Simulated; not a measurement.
A bare Ir wire along [110], 19 atoms a period, stretched and compressed along its axis from its relaxed period of 2.676 Å, atoms relaxed at each length.

All values below come from PBE (plane waves to 420 eV, PAW). Mesh 1×1×22. No spin polarisation, so a magnetic state wasn't tested. It repeats along c; a and b span vacuum. An idealised model, cut from the bulk lattice. It keeps the symmetry and period of its start, so it need not be a minimum against all distortions. Values not marked SOC lack spin–orbit coupling. Buckling under compression is shut out by symmetry and the short period. Energies are free energies at a Fermi–Dirac width of 0.05 eV, from the unstrained cell.

```
strain (%)  energy (meV a period)  axial force (nN)
----------  ---------------------  ----------------
-3.0                         +476            -19.78
-1.5                         +114             -9.33
0.0                             0              0.00
+1.5                         +101             +7.83
+3.0                         +381            +14.27
+6.0                        +1338            +23.12
```

The slope of the force at zero strain is 570 nN.
